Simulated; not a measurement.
Start of a relaxation of AlCr2C (211 MAX phase start, 16-atom cell) (held in this type by symmetry, stable or not):

```yaml
crystal:
  lattice:
    - [2.82510, 0.00000, 0.00000]
    - [0.00000, 4.89322, 0.00000]
    - [0.00000, 0.00000, 12.60137]
  atoms:
    - { symbol: Cr, position: [0.00000, 0.33333, 0.08401] }
    - { symbol: Cr, position: [0.50000, 0.83333, 0.08401] }
    - { symbol: Cr, position: [0.50000, 0.16667, 0.91599] }
    - { symbol: Cr, position: [0.00000, 0.66667, 0.91599] }
    - { symbol: Cr, position: [0.50000, 0.16667, 0.58401] }
    - { symbol: Cr, position: [0.00000, 0.66667, 0.58401] }
    - { symbol: Cr, position: [0.00000, 0.33333, 0.41599] }
    - { symbol: Cr, position: [0.50000, 0.83333, 0.41599] }
    - { symbol: Al, position: [0.00000, 0.33333, 0.75000] }
    - { symbol: Al, position: [0.50000, 0.83333, 0.75000] }
    - { symbol: Al, position: [0.50000, 0.16667, 0.25000] }
    - { symbol: Al, position: [0.00000, 0.66667, 0.25000] }
    - { symbol: C, position: [0.00000, 0.00000, 0.00000] }
    - { symbol: C, position: [0.50000, 0.50000, 0.00000] }
    - { symbol: C, position: [0.00000, 0.00000, 0.50000] }
    - { symbol: C, position: [0.50000, 0.50000, 0.50000] }
```

All values below come from PBE (plane waves to 420 eV, PAW). Spin–orbit coupling is left out; the runs are not spin-polarised. Its k-point mesh 10×6×3, Fermi–Dirac width 0.05 eV.

Held fixed: nothing of the cell; free forces relaxed under 0.03 eV/Å.

Problem. What does it relax into, and how much energy is released?

Solution. The energy falls by 0.055 eV, and the end has space group P6_3/mmc, as at the start, but only within a small tolerance: b/a is no longer exactly √3, as the k-point mesh of this orthorhombic cell lacks the hexagonal symmetry.

```yaml
crystal:
  lattice:
    - [2.83894, 0.00000, 0.00000]
    - [0.00000, 4.91987, 0.00000]
    - [0.00000, 0.00000, 12.70771]
  atoms:
    - { symbol: Cr, position: [0.00000, 0.33315, 0.08432] }
    - { symbol: Cr, position: [0.50000, 0.83315, 0.08432] }
    - { symbol: Cr, position: [0.50000, 0.16685, 0.91568] }
    - { symbol: Cr, position: [0.00000, 0.66685, 0.91568] }
    - { symbol: Cr, position: [0.50000, 0.16685, 0.58432] }
    - { symbol: Cr, position: [0.00000, 0.66685, 0.58432] }
    - { symbol: Cr, position: [0.00000, 0.33315, 0.41568] }
    - { symbol: Cr, position: [0.50000, 0.83315, 0.41568] }
    - { symbol: Al, position: [0.00000, 0.33326, 0.75000] }
    - { symbol: Al, position: [0.50000, 0.83326, 0.75000] }
    - { symbol: Al, position: [0.50000, 0.16674, 0.25000] }
    - { symbol: Al, position: [0.00000, 0.66674, 0.25000] }
    - { symbol: C, position: [0.00000, 0.00000, 0.00000] }
    - { symbol: C, position: [0.50000, 0.50000, 0.00000] }
    - { symbol: C, position: [0.00000, 0.00000, 0.50000] }
    - { symbol: C, position: [0.50000, 0.50000, 0.50000] }
```
